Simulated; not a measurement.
Consider a periodic stack without vacuum, bcc W (0 0 1) on zinc-blende InAs (0 0 1) (film strained to the substrate, faces as cut): substrate slab As5In6, film W12, surface cells [[1, 0], [1, 1]] and [[-1, 1], [-1, -1]], film strained by -2.9 and -2.9 %, faces In/In and W/W as cut (like faces can put a slab off its formula). Its start:

```
In6W12As5
1.0
    4.37394     0.00000    -0.02110
    0.00000     4.37394    -0.05037
    1.28681    -0.71956    26.25119
As In W
5 6 12
Direct
  0.99903   0.25482   0.02320
  0.89532   0.54327   0.31595
  0.43818   0.05005   0.19789
  0.09746   0.65528   0.60329
  0.34094   0.07942   0.43335
  0.95323   0.96752   0.14187
  0.49140   0.74915   0.04834
  0.85609   0.05294   0.37372
  0.41144   0.56707   0.25823
  0.61751   0.14497   0.57796
  0.39157   0.59291   0.48906
  0.57233   0.18114   0.71699
  0.07207   0.68166   0.71781
  0.58677   0.66586   0.65432
  0.09044   0.16664   0.65410
  0.54210   0.21135   0.84445
  0.04160   0.71158   0.84494
  0.55761   0.69670   0.78197
  0.05827   0.19658   0.78145
  0.51204   0.23905   0.97230
  0.01157   0.74145   0.97221
  0.52778   0.72599   0.90942
  0.02812   0.22640   0.90859
```

The start was prepared with a machine-learned potential, and the result is one local minimum, with the in-plane cell held and forces under 0.04 eV/Å; the film can end far from its bulk form. Here the substrate's faces have rearranged already in the start: at both, an As atom has moved out past the In layer of the cut, so that As lies next to W.

The numbers are results of PBE (plane waves to 420 eV, PAW), not measurements. No spin–orbit coupling; the runs are not spin-polarised. Its k-point mesh 7×7×1, Fermi–Dirac width 0.05 eV.

### Question
Predict the relaxed interface.

### Answer
The interface area, held from the start, is 19.1 Å². The period is 25.99 Å, the gaps between the outermost planes at the two interfaces comes out as 1.48 and 1.49 Å and the As–W contacts across the interfaces within 1.22 times the sum of covalent radii is 10, mean 2.74 Å. The In–W contacts across the interfaces within 1.22 times the sum of covalent radii comes out as 8, mean 3.12 Å.
